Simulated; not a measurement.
Consider YN in the rock salt structure (space group Fm-3m, No. 225; a = 4.8562 Å). Axes: x, y, z lie along the cube axes.

Method: PBEsol (PAW; 420 eV plane waves; no spin-orbit coupling).

Strains are applied to the cell and any free atomic positions relax.

One change was made to it. Results:

```tsv
quantity	base	after
energy relative to the base (free energy F)	0 meV/atom	+1.7 meV/atom
shortest interatomic distance	4.588 bohr	4.588 bohr
```

Name the change that was made.
(A) tensor shear ε_xy = +0.86 %
(B) tensor shear ε_xy = +1.71 %
(C) tensor shear ε_xy = +1.43 %
(D) tensor shear ε_xy = +1.14 %
(E) tensor shear ε_xy = +0.29 %

A, tensor shear ε_xy = +0.86 %. For comparison, the energy relative to the base in the other runs: tensor shear ε_xy = +1.43 % gives +4.6 meV/atom; tensor shear ε_xy = +0.29 % gives +0.2 meV/atom; tensor shear ε_xy = +1.14 % gives +2.9 meV/atom; tensor shear ε_xy = +1.71 % gives +6.6 meV/atom.

A case with no gap was solved on a k-mesh chosen for an insulator, which is coarse for it. Whether these cells are dynamically stable was not tested. All final runs are without spin polarisation.
